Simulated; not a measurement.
Structures of equal composition on the (111) surface of fcc Pd: a pseudomorphic layer of Re in the host's stacking; a pseudomorphic layer of Re in the other hollow. The slabs share one bottom face, and each structure is named by its start. These are constructed structures in small cells; real faces may alloy, dewet or reconstruct in larger ones, and not all known structures of the face are among them. Slabs of six Pd planes (about 11 Å) with the Re layer on top of them, Fermi-Dirac smearing of 0.1 eV. Bottom of the slabs: a bare face, its two planes held. Relaxed from the named starts with such symmetry as they have, on meshes of like density; energies extrapolated to zero smearing; no spin-orbit coupling, no U. Spin-polarised runs, if any, are marked in brackets, and their order is one that fits the cell; the others ran without spin.

Calculation: PBE (plane waves to 420 eV, PAW).

**Question.** Put the candidates in order of energy per 1x1 cell, lowest first, for PBE.

**Answer.** a pseudomorphic layer of Re in the host's stacking (0.000 eV), a pseudomorphic layer of Re in the other hollow (0.047 eV)
